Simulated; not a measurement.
Surface energy of the (110) surface of rock-salt PbTe in its 1x1 cell (cut with top plane Pb + Te, bottom plane Pb + Te), outermost plane spacing 2.32 Å in the ideal cut, worked from total energies, which count from the potentials' own zero.

Method: LDA, at the PBE geometry (plane waves to 420 eV, PAW).

Set-up: 12 atoms, Pb6Te6, 11.6 Å thick at the start; mesh 6x4x1; 0.025 eV smearing; dipole correction on; single point; on the structure that PBE left under its start's symmetry; no spin, no spin-orbit, no U.

| quantity | value |
|---|---|
| slab, Pb6Te6 | -110579.5940 eV |
| bulk cell, PbTe, on the slab's in-plane mesh | -18430.1942 eV |
| area of one face | 30.534 Å² |

What surface energy follows, as the mean over the slab's two faces?

the slab holds N = 6 bulk cells, so E(slab) − N·E(bulk) = 1.571 eV. Divided by 2A = 61.07 Å² this is 25.7 meV/Å², and with 1 eV/Å² = 16.02 J/m², γ = 0.41 J/m².
